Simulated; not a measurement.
Start of a relaxation of MoSe2 on TiS2 (TiS2 octahedral (1T); MoSe2 trigonal-prismatic (1H); facing Se atop S, which symmetry holds and which is mostly a maximum against sliding; layers strained to one cell):

```xyz
6
Lattice="3.3720 0.0000 0.0000 -1.6860 2.9202 0.0000 0.0000 0.0000 27.3000" Properties=species:S:1:pos:R:3 pbc="T T T"
S      1.6860     0.9734     9.0000
Ti     0.0000     0.0000    10.4300
S      0.0000     1.9468    11.8600
Se     0.0000     1.9468    14.9600
Mo     0.0000     0.0000    16.6300
Se     0.0000     1.9468    18.3000
```

Computed with PBE+D3(BJ) (plane waves to 420 eV, PAW). No spin–orbit coupling; the runs are not spin-polarised. Its k-point mesh 15×15×1, Fermi–Dirac width 0.05 eV. A dipole correction is on.

Held fixed: the whole cell; free forces relaxed under 0.012 eV/Å.

Task: What does it relax into, and how much energy is released?

Result: The energy falls by 0.048 eV, and the end has space group P3m1, which the start had and the run cannot lower; the largest move of an atom within the cell is 0.176 Å (Se4).

```xyz
6
Lattice="3.3720 0.0000 0.0000 -1.6860 2.9202 0.0000 0.0000 0.0000 27.3000" Properties=species:S:1:pos:R:3 pbc="T T T"
S      1.6860     0.9734     8.8517
Ti     0.0000     0.0000    10.2853
S      0.0000     1.9468    11.7070
Se     0.0000     1.9468    15.1364
Mo     0.0000     0.0000    16.7774
Se     0.0000     1.9468    18.4221
```
